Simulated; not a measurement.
# A computed series for CdSe: response to strain

Consider CdSe in the zinc blende structure (space group F-43m, No. 216).

```xyz
2
Lattice="0.0000 3.0666 3.0666 3.0666 0.0000 3.0666 3.0666 3.0666 0.0000" Properties=species:S:1:pos:R:3 pbc="T T T"
Se     4.6000     4.6000     4.6000
Cd     0.0000     0.0000     0.0000
```

Cartesian axes are those of the cell as printed.

Strains are applied to the cell and any free atomic positions relax; under stress the whole cell relaxes.

All numbers come from r2SCAN, without spin-orbit coupling.

Base values:

| Item | Result |
|---|---|
| Band gap | 1.04 eV |

The aim is a band gap between 0.73 eV and 0.79 eV. Which of these changes reaches it?
A) isotropic strain +0.56 %
B) isotropic strain −0.59 %
C) tensor shear ε_xz = −2.31 %
D) uniaxial stress, 2 GPa compression along x
E) isotropic strain +1.24 %

D, uniaxial stress, 2 GPa compression along x. It gives 0.76 eV; tensor shear ε_xz = −2.31 % gives 0.92 eV; isotropic strain +0.56 % gives 1.00 eV; isotropic strain +1.24 % gives 0.96 eV; isotropic strain −0.59 % gives 1.08 eV. Changes not listed may reach it too

Gaps are Kohn–Sham eigenvalue differences; semilocal functionals usually give less than the measured gap. Beyond what the load breaks, stability against distortions was not tested.
